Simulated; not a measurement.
Start of a relaxation of (MgSe)6/(ScAs)6 rock salt (001) superlattice on BaO (ScAs held in this type, which need not be the stable form):

```yaml
crystal:
  lattice:
    - [3.94120, 0.00000, 0.00000]
    - [0.00000, 3.94120, 0.00000]
    - [0.00000, 0.00000, 32.32756]
  atoms:
    - { symbol: Mg, position: [0.00000, 0.00000, 0.00000] }
    - { symbol: Se, position: [0.50000, 0.50000, 0.00000] }
    - { symbol: Mg, position: [0.50000, 0.50000, 0.08359] }
    - { symbol: Se, position: [0.00000, 0.00000, 0.08359] }
    - { symbol: Mg, position: [0.00000, 0.00000, 0.16719] }
    - { symbol: Se, position: [0.50000, 0.50000, 0.16719] }
    - { symbol: Mg, position: [0.50000, 0.50000, 0.25078] }
    - { symbol: Se, position: [0.00000, 0.00000, 0.25078] }
    - { symbol: Mg, position: [0.00000, 0.00000, 0.33438] }
    - { symbol: Se, position: [0.50000, 0.50000, 0.33438] }
    - { symbol: Mg, position: [0.50000, 0.50000, 0.41797] }
    - { symbol: Se, position: [0.00000, 0.00000, 0.41797] }
    - { symbol: Sc, position: [0.00000, 0.00000, 0.50131] }
    - { symbol: As, position: [0.50000, 0.50000, 0.50131] }
    - { symbol: Sc, position: [0.50000, 0.50000, 0.58438] }
    - { symbol: As, position: [0.00000, 0.00000, 0.58438] }
    - { symbol: Sc, position: [0.00000, 0.00000, 0.66745] }
    - { symbol: As, position: [0.50000, 0.50000, 0.66745] }
    - { symbol: Sc, position: [0.50000, 0.50000, 0.75052] }
    - { symbol: As, position: [0.00000, 0.00000, 0.75052] }
    - { symbol: Sc, position: [0.00000, 0.00000, 0.83359] }
    - { symbol: As, position: [0.50000, 0.50000, 0.83359] }
    - { symbol: Sc, position: [0.50000, 0.50000, 0.91667] }
    - { symbol: As, position: [0.00000, 0.00000, 0.91667] }
```

These are PBE (plane waves to 420 eV, PAW) values and carry that method's errors. No spin–orbit coupling. Its k-point mesh 9×9×1, Fermi–Dirac width 0.05 eV.

Held fixed: cell quantities a, b, angles; free forces relaxed under 0.02 eV/Å.

### Question
What does it relax into, and how much energy is released?

### Answer
The energy falls by 0.099 eV, and the end has space group P4/nmm, which the start had and the run cannot lower.

```yaml
crystal:
  lattice:
    - [3.94120, 0.00000, 0.00000]
    - [0.00000, 3.94120, 0.00000]
    - [0.00000, 0.00000, 32.87250]
  atoms:
    - { symbol: Mg, position: [0.00000, 0.00000, 0.00015] }
    - { symbol: Se, position: [0.50000, 0.50000, 0.00134] }
    - { symbol: Mg, position: [0.50000, 0.50000, 0.08452] }
    - { symbol: Se, position: [0.00000, 0.00000, 0.08402] }
    - { symbol: Mg, position: [0.00000, 0.00000, 0.16721] }
    - { symbol: Se, position: [0.50000, 0.50000, 0.16749] }
    - { symbol: Mg, position: [0.50000, 0.50000, 0.25076] }
    - { symbol: Se, position: [0.00000, 0.00000, 0.25049] }
    - { symbol: Mg, position: [0.00000, 0.00000, 0.33345] }
    - { symbol: Se, position: [0.50000, 0.50000, 0.33396] }
    - { symbol: Mg, position: [0.50000, 0.50000, 0.41782] }
    - { symbol: Se, position: [0.00000, 0.00000, 0.41663] }
    - { symbol: Sc, position: [0.00000, 0.00000, 0.50206] }
    - { symbol: As, position: [0.50000, 0.50000, 0.50097] }
    - { symbol: Sc, position: [0.50000, 0.50000, 0.58434] }
    - { symbol: As, position: [0.00000, 0.00000, 0.58452] }
    - { symbol: Sc, position: [0.00000, 0.00000, 0.66760] }
    - { symbol: As, position: [0.50000, 0.50000, 0.66737] }
    - { symbol: Sc, position: [0.50000, 0.50000, 0.75037] }
    - { symbol: As, position: [0.00000, 0.00000, 0.75060] }
    - { symbol: Sc, position: [0.00000, 0.00000, 0.83364] }
    - { symbol: As, position: [0.50000, 0.50000, 0.83345] }
    - { symbol: Sc, position: [0.50000, 0.50000, 0.91591] }
    - { symbol: As, position: [0.00000, 0.00000, 0.91701] }
```
